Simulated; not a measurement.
**Worked sum: formation energy of the neutral V_Ga in GaP (zinc blende, F-43m)**

We look at the formation energy of the neutral V_Ga in GaP (zinc blende, F-43m). Reaction: 32 GaP (zinc blende) → cell A + Ga (Cmce).

A: a supercell of 64 sites of GaP (zinc blende, F-43m) with one empty Ga site amid 4 P; an odd number of electrons; spin state with PBE: no moments. With an odd number of electrons this means fractional filling shared equally by both spins; an isolated neutral vacancy must carry an unpaired spin, so its energy may lie lower than given here.

Setting: static, neutral cells (PAW) whose structures rest at the PBE level. The program runs with its default PAW set. Other levels take these structures. The lattices are those relaxed with PBE, so at other levels the solids can be strained, which adds to the spread. Larger cells are relaxed from a start prepared with the learned potential CHGNet till forces fall under 0.03 eV/Å, which some starts already meet. A dispersion term (D3(BJ), or D4 for r2SCAN) was computed beside these levels and is taken off wherever the name lacks it. The PAW files were made for PBE and serve at the other functionals too. Space groups of crystals are read within 0.01 Å. Mesh and cell size may move defect energies by 0.1 eV or more. The value holds for the reservoirs listed; other chemical potentials shift it.

Total energies of the cells in eV, at zero smearing width. They compare only within one column; the weights balance every element.

| cell | atoms | weight | PBE | r2SCAN+D4 |
|---|---|---|---|---|
| A: GaP:V_Ga | 63 | +1 | -141478.54038 | -141828.66075 |
| Ga (Cmce) | 4 | +1/4 | -15132.08234 | -15161.62017 |
| GaP (zinc blende) | 64 | −1 | -145265.81851 | -145624.20381 |

PBE: (-141478.54038) + 1/4 × (-15132.08234) − (-145265.81851) = 4.258 eV.

r2SCAN+D4: (-141828.66075) + 1/4 × (-15161.62017) − (-145624.20381) = 5.138 eV.

What follows from the PBE value: With the reservoirs of the reaction as written, and without entropy terms or charged states, the share of sites that hold the defect in equilibrium is exp(−4.26 eV/k_BT) = 3.4×10^-22 at 1000 K.
